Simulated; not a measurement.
CsPbBr3, response to strain

Consider CsPbBr₃ in the cubic perovskite structure (space group Pm-3m, No. 221; a = 6.003 Å). Axes: x, y, z lie along the cube axes.

Strains are applied to the cell and any free atomic positions relax.

Calculations: PBE, no spin-orbit coupling.

Notes on the quantities. energy relative to the base: free energy F.

```csv
change,pressure,band gap,volume per atom,energy relative to the base
base,0.0 kbar,1.78 eV,43.26 Å³,0 meV/atom
isotropic strain −4.86 %,39.4 kbar,1.14 eV,37.25 Å³,+64 meV/atom
uniaxial strain ε_xx = +4.18 %,-6.3 kbar,1.75 eV,45.07 Å³,+8.5 meV/atom
tensor shear ε_yz = +0.86 %,0.0 kbar,1.76 eV,43.26 Å³,+0.2 meV/atom
```

Spin-orbit coupling, missing from the scalar runs, can matter with Pb. Stability against distortions was not tested. Many cubic perovskites are stable only at high temperature; tilts and polar distortions were not tested. This is not the structure that CsPbBr3 has at room temperature and ambient pressure.
